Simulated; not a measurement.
Step 3 of the relaxation of Au interstitial in orthorhombic CsPbBr3, charge +1: positions (Å) and forces (eV/Å). All values below come from PBE, PAW (plane waves to 420 eV). 1×2×1 shifted k-points, no spin polarisation. The relaxation began from host sites, with small random moves. Other starts of this defect can end lower.

```
81
Lattice="17.0620 0.0000 0.0000 0.0000 11.8935 0.0000 0.0000 0.0000 16.5253" Properties=species:S:1:pos:R:3:forces:R:3 pbc="T T T"
Cs     0.4345     3.0102     8.1427   -0.0373    0.0125    0.0009
Cs     3.7642     8.8718     3.8770    0.0245   -0.0168   -0.0853
Cs     4.8184     3.0113     4.2226    0.0073    0.0370   -0.0436
Cs     8.0352     8.9177     0.1261   -0.0114   -0.0125   -0.0099
Pb    -0.1108     0.0031     4.0498    0.0119   -0.0056    0.0298
Pb    -0.0096     5.9450     4.1368    0.0185    0.0027    0.0089
Pb     4.2740     0.0032    -0.0083   -0.0327   -0.0009    0.0033
Pb     4.2666     5.9420    -0.0065   -0.0060    0.0003    0.0003
Br     0.1857     8.9435     4.8552    0.0918    0.0469    0.1168
Br     1.7412     6.3957     1.6778    0.0021    0.0059    0.0056
Br     1.7315    11.4402     1.6813    0.0043   -0.0071   -0.0154
Br     2.4989     0.4650     5.7486   -0.1254    0.0162   -0.0401
Br     2.5295     5.4841     5.8049    0.0055   -0.0372    0.0069
Br     4.1532     2.9715     0.5842    0.0021    0.0004   -0.0110
Br     4.3932     8.8656     7.5872   -0.0279   -0.1457   -0.0130
Br     6.0271     6.3943     2.4506    0.0016   -0.0238   -0.0078
Br     6.0152    11.4563     2.4572   -0.0059    0.0067    0.0087
Br     6.8215     0.4643     6.5972    0.0347    0.0227    0.0045
Br     6.7670     5.5045     6.6095    0.0036   -0.0053   -0.0019
Br     8.4409     2.9712     3.5515    0.0037    0.0017    0.0053
Cs     0.5003     2.9851    16.3928    0.0128    0.0092    0.0047
Cs     3.7552     8.8854    12.3138   -0.0136   -0.0312    0.0294
Cs     4.7826     2.9844    12.5763   -0.0017    0.0260    0.0584
Cs     8.0994     8.9037     8.4047    0.0529   -0.0319   -0.0055
Pb    -0.0562    -0.0015    12.4499   -0.0160   -0.0048   -0.0117
Pb    -0.0180     5.9370    12.4073    0.0174   -0.0122   -0.0061
Pb     4.5202     0.1483     8.3579    0.1155    0.0164    0.0343
Pb     4.2593     5.8569     8.2833   -0.0129    0.0904   -0.0220
Br     0.0961     8.9203    12.9624   -0.0043   -0.0111   -0.0011
Br     1.7494     6.4052     9.9226    0.0046    0.0009   -0.0051
Br     1.7456    11.3968     9.8290   -0.0672   -0.0771   -0.0709
Br     2.5036     0.4459    14.0415    0.0232   -0.0092   -0.0009
Br     2.5043     5.4901    14.0675    0.0099    0.0062    0.0006
Br     4.1343     2.9519     8.8863   -0.0256    0.0550    0.0776
Br     4.3719     8.9216    15.9487   -0.0012   -0.0011    0.0231
Br     6.0037     6.4141    10.7050    0.0028    0.0040   -0.0094
Br     6.0104    11.4075    10.7532   -0.0011   -0.0294    0.0380
Br     6.7792     0.4552    14.8598    0.0067   -0.0023   -0.0165
Br     6.7828     5.4949    14.8560   -0.0039   -0.0004   -0.0083
Br     8.4216     2.9691    11.8089   -0.0075   -0.0022   -0.0029
Cs     9.0734     2.9924     8.1345    0.0230    0.0283   -0.0039
Cs    12.2749     8.9142     4.0067   -0.0038   -0.0207    0.0089
Cs    13.2819     2.9810     4.2642   -0.0077    0.0167    0.0033
Cs    16.5617     8.9079     0.1195    0.0104   -0.0185   -0.0235
Pb     8.5631     0.0001     4.0900    0.0408   -0.0115   -0.0446
Pb     8.5435     5.9540     4.1208    0.0004   -0.0002    0.0082
Pb    12.7767     0.0024    -0.0194   -0.0242   -0.0121    0.0003
Pb    12.7937     5.9492     0.0048    0.0037   -0.0062   -0.0095
Br     8.6230     8.9257     4.7171   -0.0044    0.0045   -0.0004
Br    10.2708     6.3981     1.6702    0.0061   -0.0014    0.0071
Br    10.2846    11.4369     1.6584    0.0001    0.0030   -0.0012
Br    11.0485     0.4487     5.7963   -0.0060   -0.0034   -0.0032
Br    11.0477     5.5039     5.8021   -0.0032   -0.0003    0.0043
Br    12.6940     2.9620     0.5760    0.0044    0.0059   -0.0053
Br    12.8622     8.9167     7.6877   -0.0347    0.0014   -0.0020
Br    14.5551     6.4097     2.4678    0.0032    0.0125    0.0027
Br    14.5183    11.4312     2.4525   -0.0302   -0.0236   -0.0058
Br    15.3243     0.4404     6.5954   -0.0121   -0.0065    0.0034
Br    15.3095     5.5066     6.5857   -0.0144    0.0072    0.0076
Br    16.9571     2.9731     3.5565   -0.0031    0.0162    0.0022
Cs     9.0305     2.9741    16.3941   -0.0055    0.0191    0.0056
Cs    12.2908     8.9128    12.2696    0.0017   -0.0113    0.0028
Cs    13.2830     2.9841    12.5219    0.0051    0.0135   -0.0119
Cs    16.3969     8.8570     8.4815   -0.2002   -0.1283    0.0928
Pb     8.5637     0.0022    12.4193    0.0667    0.0246    0.0449
Pb     8.5396     5.9427    12.4041   -0.0089   -0.0005    0.0069
Pb    12.7801     0.0030     8.2660    0.0355    0.0063   -0.0199
Pb    12.7827     5.9440     8.2686   -0.0061   -0.0134   -0.0133
Br     8.6262     8.9273    12.9684   -0.0017   -0.0060   -0.0082
Br    10.2771     6.3925     9.9401    0.0037   -0.0091   -0.0017
Br    10.2740    11.4473     9.9422   -0.0166    0.0062    0.0057
Br    11.0524     0.4525    14.0632   -0.0122   -0.0007   -0.0110
Br    11.0501     5.5002    14.0617   -0.0065    0.0057    0.0092
Br    12.7045     2.9671     8.8475    0.0030    0.0071   -0.0073
Br    12.9058     8.9199    15.9483   -0.0054    0.0056    0.0037
Br    14.5330     6.3872    10.7316   -0.0050   -0.0041    0.0009
Br    14.5369    11.4353    10.7282   -0.0088    0.0010    0.0060
Br    15.3298     0.4447    14.8431    0.0062    0.0016   -0.0021
Br    15.3131     5.4880    14.8546   -0.0099    0.0058    0.0030
Br    16.9507     2.9560    11.8066    0.0043    0.0110    0.0036
Au     2.2387    10.2889     7.3459    0.1562    0.1815   -0.1265
```

The cell's energy here lies 0.57 eV above the relaxed end, reached after 17 steps.
